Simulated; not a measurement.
3C silicon carbide: the defect C vacancy + 1 H

Method: PBE, PAW (plane waves to 420 eV). The supercell holds 64 host sites (2×2×2 repeats of the unit cell), with a 2×2×2 shifted k-point sampling for the final energies. Sites at the start: the C site; 1 H on the vacancy's neighbours. Finite-size correction: monopole term and site-potential alignment. Dielectric constants: PBE linear response of the host. Host gap at this level: 1.37 eV. Finite-size and sampling errors can reach tenths of an eV here. PBE underestimates the host's gap, which shifts levels and can delocalise carriers. Spin–orbit coupling is left out. Each state is the lowest found from its start.

Formation energies E_f are given with the Fermi level at the valence-band maximum. Chemical conditions: C-rich (Δμ(C) = 0.00 eV, Δμ(H) = -0.32 eV, bounded by CH4 molecule; only phases computed here count, gases as isolated molecules at 0 K); Si-rich (Δμ(C) = -0.41 eV, Δμ(H) = -0.22 eV, bounded by CH4 molecule; only phases computed here count, gases as isolated molecules at 0 K). Reference phases: C: graphite, H: H2 molecule in a box.

| charge | moment (μB) | largest move off a lattice site (Å) | image correction with alignment (eV) | E_f, C-rich (eV) | E_f, Si-rich (eV) |
|---|---|---|---|---|---|
| +1 | not spin-polarised | 0.27 | 0.06 | 3.43 | 2.93 |
| 0* | quenched | 0.17 | – | – | – |
| −1* | not spin-polarised | 0.21 | – | – | – |

* At charges 0 and −1 the highest electrons lie past the host's conduction-band edge at this level. PBE's small gap and the small cell can cause this even for a deep state of the defect, so no level is given, and the lost moment at charge 0 doesn't show that the defect is non-magnetic.

Starting moments that weren't kept: charge 0 began with 1 μB and ended with 0.0.
